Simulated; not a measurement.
# Short convergence ladders for graphite (C, one atom moved off its site, P3m1, 4 atoms in the cell)

```xyz
4
Lattice="1.2337 -2.1368 0.0000 1.2337 2.1368 0.0000 0.0000 0.0000 6.7301" Properties=species:S:1:pos:R:3 pbc="T T T"
C      0.0000     0.0000     1.7325
C      0.0000     0.0000     5.0476
C      1.2337     0.7123     1.6825
C      1.2337    -0.7123     5.0476
```

Base method: PBEsol, default PAW files made with PBE (plane waves).

Base settings: basis.ecutwfc = 420 eV; kpoints.mp_grid.grid = 15 15 5; hamiltonian.xc = pbesol; hamiltonian.pseudopotentials = {kind: paw} (the program's default PAW files); scf.occupations.method = gaussian; scf.occupations.width = 0.1 eV.

The count of work is k-points × plane waves × bands × iterations; it is no time. 

**The width of Fermi-Dirac smearing**

In this ladder: kpoints.mp_grid.grid = 24 24 8; scf.occupations.method = fermi_dirac.

Narrow widths need finer meshes than wide ones, so the last steps can hold mesh noise.

Only quantities that move along the ladder and can be compared are tabulated; pressure and forces are left out, as mesh noise rules them at narrow widths.

| scf.occupations.width | free energy less the last step's (meV/atom) | energy extrapolated to zero width less the last step's (meV/atom) |
|---|---|---|
| 1 eV | -134.31 | 56.46 |
| 0.5 eV | -16.56 | 9.55 |
| 0.3 eV | -3.31 | 1.72 |
| 0.2 eV | -1.00 | 0.34 |
| 0.1 eV | -0.16 | -0.02 |
| 0.05 eV | 0.00 | 0.00 |

Widest scf.occupations.width that holds the energy extrapolated to zero width within 0.5 meV/atom of the last step, with all finer ones: 0.2 eV; the step before is off by 1.7 meV/atom.

Widest scf.occupations.width that holds the free energy within 0.5 meV/atom of the last step, with all finer ones: 0.1 eV; the step before is off by 1.00 meV/atom.

**The width of Methfessel-Paxton smearing**

In this ladder: kpoints.mp_grid.grid = 24 24 8; scf.occupations.method = methfessel_paxton.

Narrow widths need finer meshes than wide ones, so the last steps can hold mesh noise.

Only quantities that move along the ladder and can be compared are tabulated; pressure and forces are left out, as mesh noise rules them at narrow widths.

| scf.occupations.width | free energy less the last step's (meV/atom) |
|---|---|
| 1 eV | 3.83 |
| 0.5 eV | 0.18 |
| 0.3 eV | -0.05 |
| 0.2 eV | -0.06 |
| 0.1 eV | -0.02 |
| 0.05 eV | 0.00 |

Widest scf.occupations.width that holds the free energy within 0.5 meV/atom of the last step, with all finer ones: 0.5 eV; the step before is off by 3.8 meV/atom.

**The mesh under tetrahedron occupations**

In this ladder: scf.occupations.method = tetrahedron; scf.occupations.width = default.

Only quantities that move along the ladder and can be compared are tabulated. The high count of work at 6 6 2 comes from a slow self-consistency with many more iterations, not from the size of the mesh.

| kpoints.mp_grid.grid | free energy less the last step's (meV/atom) | pressure (GPa) | largest difference of a force vector from the last step's (eV/Å) | count of work / last |
|---|---|---|---|---|
| 6 6 2 | 21.20 | -2.34 | 0.082 | 0.15 |
| 8 8 3 | -0.66 | -2.61 | 0.001 | 0.015 |
| 10 10 3 | -1.40 | -2.60 | 0.002 | 0.022 |
| 12 12 4 | 1.85 | -2.57 | 0.010 | 0.097 |
| 15 15 5 | 0.75 | -2.58 | 0.002 | 0.14 |
| 18 18 6 | 0.38 | -2.58 | 0.003 | 0.22 |
| 23 23 8 | -0.13 | -2.59 | 0.000 | 0.25 |
| 29 29 9 | -0.08 | -2.59 | 0.000 | 0.42 |
| 36 36 12 | 0.00 | -2.59 | 0.000 | 1.0 |

Coarsest kpoints.mp_grid.grid that holds the forces within 0.02 eV/Å of the last step, with all finer ones: 8 8 3, at 0.015 of the last step's count of work; the step before is off by 0.082 eV/Å.

Coarsest kpoints.mp_grid.grid that holds the free energy within 0.5 meV/atom of the last step, with all finer ones: 18 18 6, at 0.22 of the last step's count of work; the step before is off by 0.75 meV/atom.

Coarsest kpoints.mp_grid.grid that holds the pressure within 0.1 GPa of the last step, with all finer ones: 8 8 3, at 0.015 of the last step's count of work; the step before is off by 0.25 GPa.

On the base run: the starting cell has typed, rounded lattice constants, without a prior relaxation at this level. Its lattice was rescaled by up to half a per cent. One atom was moved a little off its site on purpose. The program's pressure includes its estimate of the finite-basis (Pulay) stress.

Left out of this page: 4 runs of the series outside the window shown, repeating another row's setting, or not comparable.

Keys are those of the program.
